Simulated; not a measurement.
The parent structure is Ge in the diamond structure (space group Fd-3m, No. 227).

```yaml
crystal:
  lattice:
    - [0.00000, 2.85003, 2.85003]
    - [2.85003, 0.00000, 2.85003]
    - [2.85003, 2.85003, 0.00000]
  atoms:
    - { symbol: Ge, position: [0.50000, 0.50000, 0.50000] }
    - { symbol: Ge, position: [0.75000, 0.75000, 0.75000] }
```

Cartesian axes are those of the cell as printed.

Calculations: PBE-D3(BJ) (PAW; 420 eV plane waves; no SOC).

One change was made to it. Results:

The pressure remains 0.0 GPa; the energy goes up by 2.0 meV/atom; the shortest interatomic distance decreases by 0.8 pm to 246.0 pm; the largest internal atomic displacement is 0.009 Å; the space group changes from Fd-3m (No. 227) to Imma (No. 74).

Question: Which of these changes matches the shifts?
(A) isotropic strain −0.89 %
(B) tensor shear ε_yz = −1.12 %
(C) strain tensor (xx, yy, zz, yz, xz, xy) = (+1.54, +0.79, +1.73, +0.50, −0.14, +1.75) %
(D) tensor shear ε_yz = −2.55 %

Answer: B, tensor shear ε_yz = −1.12 %. For comparison, the energy relative to the base in the other runs: isotropic strain −0.89 % gives +3.3 meV/atom; tensor shear ε_yz = −2.55 % gives +10 meV/atom; strain tensor (xx, yy, zz, yz, xz, xy) = (+1.54, +0.79, +1.73, +0.50, −0.14, +1.75) % gives +12 meV/atom.

Germanium is a semiconductor, but PBE leaves no gap in the sheared cell of answer B. The strained cells were held fixed while the atoms relaxed (10×10×10 Γ-centred k-mesh). Relaxations keep the symmetry of their start, so a distortion to a lower symmetry is not found, though a higher symmetry can be reached. The base started in C2/m and relaxed to Fd-3m at this level.
